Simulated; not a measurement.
**The (210) surface of zinc-blende GaN (a metastable polymorph) in its 1x1 cell (cut with top plane Ga, bottom plane Ga), relaxed from an ideal cut (the real face may reconstruct), outermost plane spacing 0.51 Å in the ideal cut (one of several cuts of this face), with 1 Ga a cell over the bulk's ratio (in the relaxation 2 Ga–Ga bonds formed)**

Computed with PBE (plane waves to 420 eV, PAW).

Model: 23-atom slab, Ga12N11, 11.2 Å thick at the start, 6x5x1 mesh, Fermi-Dirac 0.025 eV, dipole correction, all atoms relaxed; no symmetry held; spin-polarised from one start with parallel moments (other orders not tried), ending with about 1.0 μB a cell, a value that depends on the mesh; orders that need a larger cell were not tried, no spin-orbit, no U. The slab shows no gap over 0.04 eV on its mesh.

| Property | Value |
|---|---|
| work function of the top face | 4.89 eV |
| ionisation potential (bulk valence edge below the top vacuum level) | 5.47 eV |
| energy released by relaxation | 1.01 eV |
| cost | roughly 30 core-minutes |
